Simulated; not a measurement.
(BeSe)14/(ZnS)2 zinc blende (110) superlattice on ZnS, space group Pmn2_1.

```yaml
crystal:
  lattice:
    - [3.84930, 0.00000, 0.00000]
    - [0.00000, 5.44334, 0.00000]
    - [0.00000, 0.00000, 28.94634]
  atoms:
    - { symbol: Be, position: [0.00000, 0.00056, 0.99776] }
    - { symbol: Se, position: [0.50000, 0.24021, 0.99977] }
    - { symbol: Be, position: [0.50000, 0.49728, 0.06079] }
    - { symbol: Se, position: [0.00000, 0.74237, 0.05982] }
    - { symbol: Be, position: [0.00000, 0.99638, 0.12215] }
    - { symbol: Se, position: [0.50000, 0.24255, 0.12263] }
    - { symbol: Be, position: [0.50000, 0.49644, 0.18456] }
    - { symbol: Se, position: [0.00000, 0.74259, 0.18430] }
    - { symbol: Be, position: [0.00000, 0.99645, 0.24643] }
    - { symbol: Se, position: [0.50000, 0.24260, 0.24656] }
    - { symbol: Be, position: [0.50000, 0.49643, 0.30859] }
    - { symbol: Se, position: [0.00000, 0.74261, 0.30851] }
    - { symbol: Be, position: [0.00000, 0.99644, 0.37058] }
    - { symbol: Se, position: [0.50000, 0.24261, 0.37063] }
    - { symbol: Be, position: [0.50000, 0.49644, 0.43269] }
    - { symbol: Se, position: [0.00000, 0.74261, 0.43263] }
    - { symbol: Be, position: [0.00000, 0.99643, 0.49468] }
    - { symbol: Se, position: [0.50000, 0.24261, 0.49476] }
    - { symbol: Be, position: [0.50000, 0.49645, 0.55684] }
    - { symbol: Se, position: [0.00000, 0.74260, 0.55671] }
    - { symbol: Be, position: [0.00000, 0.99644, 0.61871] }
    - { symbol: Se, position: [0.50000, 0.24259, 0.61896] }
    - { symbol: Be, position: [0.50000, 0.49638, 0.68112] }
    - { symbol: Se, position: [0.00000, 0.74255, 0.68064] }
    - { symbol: Be, position: [0.00000, 0.99728, 0.74248] }
    - { symbol: Se, position: [0.50000, 0.24237, 0.74344] }
    - { symbol: Be, position: [0.50000, 0.50056, 0.80550] }
    - { symbol: Se, position: [0.00000, 0.74021, 0.80350] }
    - { symbol: Zn, position: [0.00000, 0.03390, 0.86898] }
    - { symbol: S, position: [0.50000, 0.29057, 0.86636] }
    - { symbol: Zn, position: [0.50000, 0.53390, 0.93429] }
    - { symbol: S, position: [0.00000, 0.79057, 0.93691] }
```

Level of theory: PBE (plane waves to 420 eV, PAW). Scalar-relativistic, without spin–orbit coupling; PBE gaps are too small against experiment. Its k-point mesh 6×5×1, Fermi–Dirac width 0.01 eV.

List the levels next to the gap at Γ of this cell's own (folded) zone, from the top of the valence band (the table ends after a fixed count of bands, which can cut a degenerate set).


| band | E − E_v (eV) |
|---|---|
| v4 | -0.359 |
| v3 | -0.356 |
| v2 | -0.332 |
| v1 | 0.000 |
| c1 | 2.663 |
| c2 | 2.735 |
| c3 | 2.931 |
| c4 | 3.020 |
